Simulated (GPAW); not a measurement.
Band structure of Si2Mo (P1, 3 atoms in the cell).

```yaml
crystal:
  lattice:
    - [-1.60213, 1.60213, 3.90809]
    - [1.60213, -1.60213, 3.90809]
    - [1.60213, 1.60213, -3.90809]
  atoms:
    - { symbol: Si, position: [0.66360, 0.66140, 0.99993] }
    - { symbol: Si, position: [0.33788, 0.33234, 0.99598] }
    - { symbol: Mo, position: [0.99852, 0.00626, 0.00409] }
```

Method of the run: PBE, GPAW PAW datasets PBE (gpaw-data 1.0.1) (plane waves; GPAW).

Settings: mode = pw; ecut = 550 eV; xc = PBE; kpts = 6 6 8; mesh shift (steps) = 0 0 0; occupations.name = methfessel-paxton; occupations.width = 0.05 eV; occupations.order = 0; nbands = -9; convergence.density = 1e-05 e/electron; symmetry.symmorphic = false; symmetry.tolerance = 0.0005; maxiter = 120; bandpath_npoints = 50.

The starting cell comes from a database of computed structures (which also holds hypothetical and non-ambient phases and stackings), without a prior relaxation at this level. Its atoms were displaced at random from the sites of space group no. 139. Spin polarisation is off.

Levels in eV from the Fermi level, bands 8 to 15:
```json
[
 {"point": "Γ", "8": "-3.08", "9": "-2.57", "10": "-2.56", "11": "0.30", "12": "3.24", "13": "3.28", "14": "3.38", "15": "3.39"},
 {"point": "X", "8": "-5.11", "9": "-4.35", "10": "-3.02", "11": "-1.33", "12": "2.23", "13": "2.71", "14": "3.28", "15": "3.45"},
 {"point": "Y", "8": "-4.36", "9": "-3.73", "10": "-2.89", "11": "-1.90", "12": "1.72", "13": "2.14", "14": "2.60", "15": "4.99"},
 {"point": "S", "8": "-2.78", "9": "-2.56", "10": "-2.20", "11": "-0.40", "12": "1.53", "13": "2.95", "14": "3.74", "15": "4.52"},
 {"point": "Z", "8": "-2.07", "9": "-0.57", "10": "-0.57", "11": "-0.44", "12": "-0.43", "13": "0.45", "14": "4.91", "15": "5.12"},
 {"point": "S1", "8": "-2.78", "9": "-2.56", "10": "-2.20", "11": "-0.40", "12": "1.53", "13": "2.95", "14": "3.74", "15": "4.52"},
 {"point": "N", "8": "-4.52", "9": "-2.66", "10": "-2.50", "11": "-0.50", "12": "2.20", "13": "3.24", "14": "4.07", "15": "4.18"},
 {"point": "P", "8": "-6.06", "9": "-2.65", "10": "-2.12", "11": "-2.11", "12": "0.39", "13": "2.23", "14": "4.01", "15": "4.03"},
 {"point": "Y1", "8": "-4.36", "9": "-3.73", "10": "-2.89", "11": "-1.90", "12": "1.72", "13": "2.14", "14": "2.60", "15": "4.99"}
]
```

Bands cross the Fermi level along this path, so the cell is metallic at this level.
